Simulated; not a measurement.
CH3 on graphene, one in a 3x3 cell, started at the site 'top C'

Method: PBE (plane waves to 420 eV, PAW).

Model: 22-atom slab, 4x4x1 mesh, Fermi-Dirac 0.05 eV, dipole correction, 1 atoms held, the rest relaxed; no symmetry held; spin-polarised, no spin-orbit, no U, no dispersion correction. At the end it is bonded to C. In PBE it is, or lies within 0.03 eV of, the lowest of the starts that converged.

```yaml
adsorption energy against CH4(g) − ½ H2(g): 2.26 eV
work_function_of_the_top_face: 3.79 eV
change_of_the_work_function: -0.45 eV
change_of_the_step_from_the_bottom_to_the_top_vacuum_level_against_the_clean_slab: -0.53 eV
energy_released_by_relaxation: 2.15 eV
height of the binding atom over the mean of the host atoms within 0.3 Å of the top one: 1.590 Å
magnetic_moment_of_the_cell: 1.00 μB
nearest_host_atoms_of_the_binding_atom: C at 1.59 Å, C at 2.46 Å, C at 2.46 Å
largest_move_of_a_host_atom: 0.48 Å
cost: very roughly 20 core-minutes
```

A negative adsorption energy means that the adsorbate is more stable on the surface than in its reference.
